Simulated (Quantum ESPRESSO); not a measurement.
# Convergence series on a sheet of SnSe₂ (3 atoms in the cell)

```yaml
crystal:
  lattice:
    - [3.81246, 0.00000, 0.00000]
    - [-1.90623, 3.30169, 0.00000]
    - [0.00000, 0.00000, 17.09974]
  atoms:
    - { symbol: Sn, position: [0.02214, 0.02053, 0.50149] }
    - { symbol: Se, position: [0.32562, 0.64689, 0.59017] }
    - { symbol: Se, position: [0.65224, 0.33258, 0.40834] }
```

Method: PBEsol, GBRV 1.5 ultrasoft (PBESOL) pseudopotentials (plane waves; Quantum ESPRESSO).

The starting cell was generated: these elements placed on a structure prototype, without a prior relaxation; it need not be a known phase or ordering of this composition. Its atoms were displaced at random. In the base run, forces exceed 1 eV/Å.

Held fixed: ecutwfc = 40 Ry; ecutrho = 200 Ry; occupations = smearing; smearing = gauss; degauss = 0.019992 Ry; potentials = {Sn: sn_pbesol_v1.4.uspp.F.UPF, Se: se_pbesol_v1.uspp.F.UPF}; K_POINTS = automatic 5 5 1 0 0 0; conv_thr = 1e-09 Ry; mixing_beta = 0.3.

ΔF is the free energy per atom less that of the last row (28.0).

```tsv
vacuum between outermost atoms (Å)	ΔF (meV/atom)	largest force (eV/Å)	gap on the mesh (eV)	plane waves	iterations
3.0	-69.9	1.117	0.902	2237	12
4.0	-5.9	1.063	0.985	2613	12
5.0	4.8	1.066	0.908	2950	12
6.0	2.8	1.069	0.890	3341	11
8.0	0.34	1.072	0.884	4081	12
10.0	0.02	1.073	0.884	4783	12
12.0	0.00	1.074	0.883	5547	12
14.0	-0.01	1.074	0.883	6275	12
15.0	0.01	1.074	0.883	6603	12
18.0	0.02	1.074	0.883	7671	13
22.0	0.01	1.074	0.883	9161	13
28.0	0.00	1.075	0.883	11340	13
```

Gap on the mesh within 0.05 eV of the last row: from vacuum between outermost atoms (Å) = 5.0 on; the one before it is off by 0.10 eV. The value it settles on is 0.88 eV at this level of theory and with the other settings as held.

Energy within 0.5 meV/atom of the last row: from vacuum between outermost atoms (Å) = 8.0 on; the one before it is off by 2.8 meV/atom.

The gap is read on the k-point mesh of the run and can differ from the gap over the whole zone at this level.
